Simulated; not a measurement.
A geometry from early in the relaxation of the (110) surface of bcc Nb, one row in 4 of the top plane missing (bottom of the slab: a bare face, its two planes held).

```yaml
crystal:
  lattice:
    - [2.86732, 0.00000, 0.00000]
    - [-3.82309, 10.81334, 0.00000]
    - [0.00000, 0.00000, 28.00000]
  atoms:
    - { symbol: Nb, position: [0.50000, 0.12500, 0.29097] }
    - { symbol: Nb, position: [0.50000, 0.37500, 0.29097] }
    - { symbol: Nb, position: [0.50000, 0.62500, 0.29097] }
    - { symbol: Nb, position: [0.50000, 0.87500, 0.29097] }
    - { symbol: Nb, position: [0.00000, 0.25000, 0.37458] }
    - { symbol: Nb, position: [0.00000, 0.50000, 0.37458] }
    - { symbol: Nb, position: [0.00000, 0.75000, 0.37458] }
    - { symbol: Nb, position: [0.00000, 0.00000, 0.37458] }
    - { symbol: Nb, position: [0.50000, 0.37500, 0.45819] }
    - { symbol: Nb, position: [0.50000, 0.62500, 0.45819] }
    - { symbol: Nb, position: [0.50000, 0.87500, 0.45819] }
    - { symbol: Nb, position: [0.50000, 0.12500, 0.45819] }
    - { symbol: Nb, position: [0.00000, 0.50000, 0.54181] }
    - { symbol: Nb, position: [0.00000, 0.75000, 0.54181] }
    - { symbol: Nb, position: [0.00000, 0.00000, 0.54181] }
    - { symbol: Nb, position: [0.00000, 0.25000, 0.54181] }
    - { symbol: Nb, position: [0.50000, 0.62500, 0.62542] }
    - { symbol: Nb, position: [0.50000, 0.87500, 0.62542] }
    - { symbol: Nb, position: [0.50000, 0.12500, 0.62542] }
    - { symbol: Nb, position: [0.50000, 0.37500, 0.62542] }
    - { symbol: Nb, position: [0.00000, 0.00000, 0.70903] }
    - { symbol: Nb, position: [0.00000, 0.25000, 0.70903] }
    - { symbol: Nb, position: [0.00000, 0.50000, 0.70903] }
```

Set-up: 23 atoms, 11.7 Å thick at the start; mesh 14x4x1; 0.1 eV smearing; dipole correction on; one frame; held to the start's symmetry, so lower structures may exist; no spin, no spin-orbit, no U.

### Question
Which of the free atoms feel forces over three tenths of the largest in PBE, and what are they? Held atoms (counted from 1): 1, 2, 3, 4, 5, 6, 7, 8.

### Answer


```json
[
 {"atom": "Nb21", "Fx (eV/Å)": "-0.04", "Fy": "0.68", "Fz": "-1.06"},
 {"atom": "Nb23", "Fx (eV/Å)": "0.04", "Fy": "-0.68", "Fz": "-1.06"},
 {"atom": "Nb19", "Fx (eV/Å)": "0.00", "Fy": "-0.31", "Fz": "0.52"},
 {"atom": "Nb20", "Fx (eV/Å)": "0.00", "Fy": "0.31", "Fz": "0.52"},
 {"atom": "Nb17", "Fx (eV/Å)": "0.24", "Fy": "-0.22", "Fz": "0.47"},
 {"atom": "Nb18", "Fx (eV/Å)": "-0.24", "Fy": "0.22", "Fz": "0.47"}
]
```
